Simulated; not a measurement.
Consider the following.

```
Ti
1.0
    2.79403     0.00000     0.00000
   -1.39702     2.41970     0.00000
    0.00000     0.00000     4.45464
Ti
2
Direct
  0.33333   0.66667   0.25000
  0.66667   0.33333   0.75000
```

Method: PBEsol, DFPT electron-phonon coupling, linearised Boltzmann equation (plane waves, PAW, scalar-relativistic). Condition of this run: hydrostatic pressure 15 GPa (the target of the relaxation). The cell is kept in the hcp (α) phase, though titanium's stable phase at this pressure is ω. How the cell was made: relaxed with this functional, without spin-orbit coupling, then loaded as said.

Problem. What phonon-limited resistivity does this give at 300 K?

Solution. 44 (x), 44 (y), 39 (z) μΩ·cm.

Problem. How long is the mean free path there?

Solution. 2.9 (x), 2.9 (y), 2.7 (z) nm, weighted by the current that each state carries. Wires not much wider than this gain resistivity from their walls.

A metal at this level (no band gap). Only scattering by harmonic phonons is included (no impurities, grain boundaries, electron-electron scattering or thermal expansion). Spin-orbit coupling is left out. Halving the electron mesh (36x36x20) moves the resistivity by up to 3 % at 300 K, the mean free path by up to 3 %. Smearing 0.20 eV; phonons on a 6x6x3 q mesh, which this run doesn't test.
